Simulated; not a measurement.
# A self-consistent single point of BaS (Fm-3m, 2 atoms in the cell) with the unnamed code

Computed with HSE06, default PAW files made with PBE (plane waves; the unnamed code).

Input as run:

Unnamed-code input:
```yaml
# BaS
crystal:
  lattice:
    - [0.000000, 3.290511, 3.290511]
    - [3.290511, 0.000000, 3.290511]
    - [3.290511, 3.290511, 0.000000]
  atoms:
    - { symbol: Ba, position: [0.000000, 0.000000, 0.000000] }
    - { symbol: S, position: [0.500000, 0.500000, 0.500000] }
basis:
  ecutwfc: 30.9 Ry
kpoints:
  mp_grid: { grid: [5, 5, 5] }
hamiltonian:
  xc: hse06
  pseudopotentials: { kind: paw }
scf:
  occupations: { method: fixed }
output:
  forces: true
  eigenvalues: true
  stress: true
```

Log, with long lists cut:

```
WARN output.stress: scf.convergence.dr2_threshold = 1e-7 eV (the SCF's general default) is looser than the 2e-10 eV advised for a printed stress (1e-10 eV for …
WARN output.stress: scf.exx.energy_threshold = 1e-6 eV is looser than the 2e-8 eV advised for a stress under a hybrid functional (1e-8 eV for each atom of the …
Pseudopotentials: kind: paw
Pseudopotential: Ba, paw, valence charge 10
Pseudopotential: S, paw, valence charge 6
davidson cushion auto → on  (no smearing: the cushion is to keep the highest requested band from converging to the state above it …
Crystal: 2 atoms, lattice volume = 71.256 Å³
Basis set: ecut = 420.4159175005146 eV, 1411 PW (Γ), exchange–correlation on 64×64×64 points (8 copies of the dense FFT grid, shifted against one another)
Bands: 12, of which v1, the nominal top of the filled ones, is band 8 counted from 1 (7 counted from 0)
Symmetry: 48 space group operations
Space group: Fm-3m (ITA 225), of the structure as read, at distance tolerance 4.1e-5 Å
k-points: 10 of 125
PAW frozen core: Ba, regenerated for the run's functional, and the local potential with it
PAW frozen core: S, regenerated for the run's functional, and the local potential with it
Initial density: superposition of atomic densities (neutral atoms: chi_scale 0, normalization atom), corrected by the library's trained network
Initial wavefunctions: pseudopotential atomic-orbital guess
Eigensolver: davidson
Functional: x = pbe(κ = 0.804, μ = 0.2195149727645171), c = pbe(β = 0.06672455060314922), warm-up for x = pbe(κ = 0.804, μ = 0.2195149727645171) + 0.25 (exact − pbe) at short range (hse, ω = 0.20786987370883472 Å⁻¹), c = pbe(β = [...]
   [... inner SCF lines left out ...]
SCF 1 stopped early in 2 iterations: F = -6855.822174 eV  dr2 = 3.10e-4
Functional: x = pbe(κ = 0.804, μ = 0.2195149727645171) + 0.25 (exact − pbe) at short range (hse, ω = 0.20786987370883472 Å⁻¹), c = pbe(β = 0.06672455060314922); HSE06 as pw.x's `hse` composes it (authors' and Libxc's form: `xc: wpbeh`)
Exchange kernel: α = 0.2500, screened, ω = 0.2079 Å⁻¹, Wigner–Seitz truncation, v(0) = 1046.4686 eV·Å³, q-mesh 5×5×5, nearest image of the exchange supercell L = 23.27 Å, pair-density grid 18×18×18, without the augmentation charges, whose exchange [...]
SCF 2 stopped early in 7 iterations: F = -6861.415938 eV  dr2 = 2.95e-7
hybrid outer 1: dexx = +3.578e-3 eV, tail = 3.87e-6 eV
Exchange kernel: α = 0.2500, screened, ω = 0.2079 Å⁻¹, Wigner–Seitz truncation, v(0) = 1046.4686 eV·Å³, q-mesh 5×5×5, nearest image of the exchange supercell L = 23.27 Å, pair-density grid 18×18×18, without the augmentation charges, whose exchange [...]
SCF 3 converged in 3 iterations: F = -6861.415920 eV  dr2 = 6.60e-9
hybrid outer 2: dexx = +7.034e-8 eV, tail = 1.63e-8 eV, Δε = 4.24e-4 eV (about 2.92e-5 eV left of the loop's levels)
hybrid SCF converged: 2 outer / 10 inner (+2 warm-up), last move |dexx| = 7.03e-8 eV, tail = 1.63e-8 eV
Stability not checked (fock_operator)
Free energy (F): -6861.415920 eV
Frozen-core exchange: fock
Harris-Foulkes:  -6861.415920 eV  (|F-HF|=3.69e-9)
Internal energy: -6861.415920 eV  (E = F + TS)
E sigma→0 (E₀):  -6861.415920 eV
Fermi energy:    4.350781 eV
--- Per-component energies (eV) ---
  E_band       = -85.945833
  E_kinetic    = 273.856780
  E_local      = -434.499989  (includes V_loc(G=0)·N_el)
  E_nonlocal   = 84.422476
  E_hartree    = 137.386767
  E_xc         = -213.618512
  E_vxc        = -179.825448  (∫ρ·V_xc dr)
  E_exx        = -30.161992  (= α·E_x^exact, valence–valence)
  E_paw        = -5853.324456  (= ΣΔE_a)
  E_vpaw       = -44.348456  (= ΣTr[D̂ρ^β])
  E_aug_tail   = -0.000000  (compensation charges beyond the density's cutoff)
  E_ewald      = -825.235419
  E_core_change = -0.241576  (= ΣΔE_core)
  E_smearing   = -0.000000  (= −TS)
  E_closure    = 0.000001  (closes the sum)
  Σ components = -6861.415920   (vs F -6861.415920, Δ=0.00e0)
--- Forces (eV/Å), atoms counted from 1 ---
  atom   1  Ba    -0.00000000    -0.00000000     0.00000000
  atom   2  S      0.00000000    -0.00000000    -0.00000000
  max |Σ_I F_I| component: 4.34e-30 eV/Å
--- Stress (GPa, compression-positive) ---
       -2.942856       0.000000      -0.000000
       -0.000000      -2.942856      -0.000000
       -0.000000       0.000000      -2.942856
  P = ⅓ Tr σ = -2.9429 GPa (-29.429 kbar)
  The stress holds the Pulay correction. Without it, at fixed plane waves, as pw.x and ABINIT print it: P = -2.9482 GPa
--- Band table (eV; the first three rows and the last of 10) ---
  k-point 0: bands = ["-23.6635", "-7.6730", "-7.6730", "-7.6730", "-6.8911", "4.3508", "4.3508", "4.3508", "8.5511", "9.3052", "9.3052", "9.3052"]
  k-point 1: bands = ["-23.6525", "-8.1662", "-7.6817", "-7.6817", "-6.3585", "3.5752", "3.9779", "3.9779", "9.2737", "9.8398", "9.8398", "9.8419"]
  k-point 2: bands = ["-23.6346", "-8.6117", "-7.6956", "-7.6956", "-5.8444", "2.6736", "3.4940", "3.4940", "10.0614", "11.1513", "11.1799", "11.1799"]
  k-point 9: bands = ["-23.6242", "-8.2789", "-7.8867", "-7.8312", "-6.2490", "3.2655", "3.6521", "3.9028", "9.0362", "10.4289", "11.3368", "12.3220"]
```

The run converged, with 12 iterations in all over 3 SCF loops.

The starting cell comes from a database of computed structures (which also holds hypothetical and non-ambient phases and stackings), without a prior relaxation at this level. Its lattice was rescaled by a random factor within 2.5 % of one. The unnamed code's pressure includes its estimate of the finite-basis (Pulay) stress. Another mesh or the band path of this cell gives a smaller gap, so this value is not converged in the mesh.

Cost on one core of a shared machine: roughly 60 s.
